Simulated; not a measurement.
The reference is ZnS in the zinc blende structure (space group F-43m, No. 216; a = 5.3891 Å).

One thing is altered: Te takes the place of S on all its sites; the structure is relaxed again.

Levels (PAW): r2SCAN (500 eV, without spin-orbit coupling); HSE06+SOC (420 eV, noncollinear with spin-orbit coupling).

The geometry is relaxed with r2SCAN.

| Property | Result |
|---|---|
| r2SCAN valence-band top at Γ | 0.00, 0.00, 0.00 eV |
| r2SCAN band gap | 1.79 eV |

With HSE06+SOC at the same geometry, the valence-band top at Γ (three highest Kramers pairs, from the VBM) changes from 0.00, 0.00, 0.00 eV to 0.00, 0.00, -0.98 eV; the band gap increases by 0.14 eV (1.79 eV → 1.93 eV). The threefold valence maximum splits by Δso ≈ 0.98 eV.

Single points use the geometry relaxed with r2SCAN. The spin-orbit shifts are approximate. Spin-orbit coupling, missing from the scalar runs, can matter with Te. No phonon test of stability was made.
